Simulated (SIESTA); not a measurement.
**A short convergence ladder for Se (R-3, 6 atoms in the cell)**

```
Se
1.0
    5.68360     3.28143     1.62124
   -5.68360     3.28143     1.62124
    0.00000    -6.56286     1.62124
Se
6
Cartesian
  0.70039   4.55984   2.70387
 -0.70039  -4.55984   2.15985
 -4.29913  -1.67336   2.70387
  4.29913   1.67336   2.15985
  3.59874  -2.88648   2.70387
 -3.59874   2.88648   2.15985
```

Base method: LDA PW92, numerical atomic orbitals TZP, PseudoDojo LDA standard norm-conserving potentials (rewritten from UPF to PSML) in SIESTA.

Base settings: XC.functional = LDA; XC.authors = PW92; potentials = PseudoDojo LDA standard; PAO.BasisSize = TZP; PAO.EnergyShift = 0.01 Ry; MeshCutoff = 350 Ry; kgrid.MonkhorstPack = 3 3 3; OccupationFunction = FD; ElectronicTemperature = 580.23 K; MaxSCFIterations = 150.

Core times come from one kind of shared machine, to one figure; runs under 30 s give none.

**The force threshold of a relaxation**

On Se (P1, 6 atoms in the cell): one atom moved by 0.15 angstrom.

In this ladder: MD.TypeOfRun = FIRE; MD.Steps = 40.

The mesh stays at the base's, so the ladder's end is converged at best in this setting alone.

Only quantities that move along the ladder and can be compared are tabulated.

```tsv
MD.MaxForceTol	free energy less the last step's (meV/atom)	largest force left (eV/Å)	relaxation steps	core time / last (rough)
0.2 eV/Ang	7.28	0.2194	9	0.3
0.1 eV/Ang	3.29	0.1248	21	0.6
0.05 eV/Ang	0.54	0.0585	30	0.8
0.03 eV/Ang	0.04	0.0305	37	1.0
0.02 eV/Ang	0.00	0.0214	39	1
```

Coarsest MD.MaxForceTol that holds the largest force left within 0.02 eV/Å of the last step, with all finer ones: 0.03 eV/Ang; the step before is off by 0.037 eV/Å.

Coarsest MD.MaxForceTol that holds the free energy within 0.5 meV/atom of the last step, with all finer ones: 0.03 eV/Ang; the step before is off by 0.54 meV/atom.

On the base run: the starting cell comes from a database of computed structures (which also holds hypothetical and non-ambient phases and stackings), without a prior relaxation at this level. Its lattice was rescaled by up to half a per cent. Values carry the incompleteness of an atom-centred basis. In the base run, forces exceed 1 eV/Å.

Left out of this page: 4 runs of the series failed or unconverged.
